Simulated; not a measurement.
Quick settings and what they miss: Te₃As₂ (C2/m, 10 atoms in the cell)

Self-consistent single point.

```
Te3As2
1.0
    7.31935    -1.96855     0.00000
    7.31935     1.96855     0.00000
   -0.74263     0.00000     9.88009
Te As
6 4
Direct
  0.04044   0.04044   0.28838
  0.95956   0.95956   0.71162
  0.77794   0.77794   0.33333
  0.22206   0.22206   0.66667
  0.36835   0.36835   0.02819
  0.63165   0.63165   0.97181
  0.62123   0.62123   0.43471
  0.37877   0.37877   0.56529
  0.20724   0.20724   0.14138
  0.79276   0.79276   0.85862
```

Level of theory: PBEsol, PAW files made with PBE (plane waves).

Base settings: basis.ecutwfc = 420 eV; kpoints.mp_grid.grid = 7 7 3; hamiltonian.xc = pbesol; hamiltonian.pseudopotentials = {kind: paw} (the program's default PAW files); scf.occupations.method = gaussian; scf.occupations.width = 0.02 eV.

Tight run (finer mesh or higher cutoff; not a proven limit): basis.ecutwfc: 420 eV → 590 eV; kpoints.mp_grid.grid: 7 7 3 → 10 10 5; scf.convergence.dr2_threshold: default (1e-07 eV) → 1e-09 eV. It gave top of the valence band (on the code's own zero) 9.04 eV; gap on the k-point mesh 0.40 eV; pressure 2.40 GPa; largest force (vector length) 0.721 eV/Å.

Quick runs, as changes from the base:
- A: the base itself
- B: basis.ecutwfc: 420 eV → 250 eV; kpoints.mp_grid.grid: 7 7 3 → 3 3 3; hamiltonian.xc: pbesol → lda; scf.occupations.method: gaussian → fermi_dirac; scf.occupations.width: 0.02 eV → 0.2 eV [LDA (PW92)]
- C: basis.ecutwfc: 420 eV → 250 eV; kpoints.mp_grid.grid: 7 7 3 → 1 1 1; scf.occupations.width: 0.02 eV → 0.2 eV; kpoints.mp_grid.shift: default → 0.5 0.5 0.5; scf.convergence.dr2_threshold: default (1e-07 eV) → 0.0001 eV
- D: basis.ecutwfc: 420 eV → 335 eV; kpoints.mp_grid.grid: 7 7 3 → 2 2 2; hamiltonian.xc: pbesol → lda; scf.occupations.method: gaussian → methfessel_paxton; scf.occupations.width: 0.02 eV → 0.136 eV [LDA (PW92)]
- E: basis.ecutwfc: 420 eV → 210 eV; kpoints.mp_grid.grid: 7 7 3 → 2 2 2; scf.convergence.dr2_threshold: default (1e-07 eV) → 0.001 eV

Energies are extrapolated to zero smearing width, which holds to low order in the width alone.

Dashes: energy of B, D, another energy zero; gap of B, C, left out as unsure on this mesh or at this smearing.

Gaps are read on each run's own mesh, which may miss the band edges.

† marks runs with another functional, U, potentials or spin treatment: their distance from the tight run is not a convergence error alone.

The count of work is k-points × plane waves × bands × iterations; it is no time. 

Pressures in the table are the program's without its Pulay estimate, at a fixed set of plane waves; the tight run's value above holds the estimate.

The starting cell comes from a database of computed structures (which also holds hypothetical and non-ambient phases and stackings), without a prior relaxation at this level. Its lattice was rescaled by a random factor within 2.5 % of one. Spin-orbit coupling is off.

```
run  energy less tight (meV/atom)  pressure less tight (GPa)  largest miss in a force vector (eV/Å)  gap on the mesh less tight (eV)  count of work / tight
---  ----------------------------  -------------------------  -------------------------------------  -------------------------------  ---------------------
A                             1.1                      -0.04                                  0.012                            0.008                   0.14
B†                              –                     -30.76                                  0.386                                –                  0.014
C                          2125.2                     -22.33                                  1.867                                –                 0.0013
D†                              –                      -0.55                                  0.687                            0.246                  0.014
E                          4072.5                    -126.43                                  0.802                            0.196                 0.0046
```

Among the runs at the tight run's level, the energy misses run from 1.1 to 4072.5 meV/atom.

Left out of this page: 1 run of the series outside the window shown, repeating another row's setting, or not comparable.

Keys are those of the program.
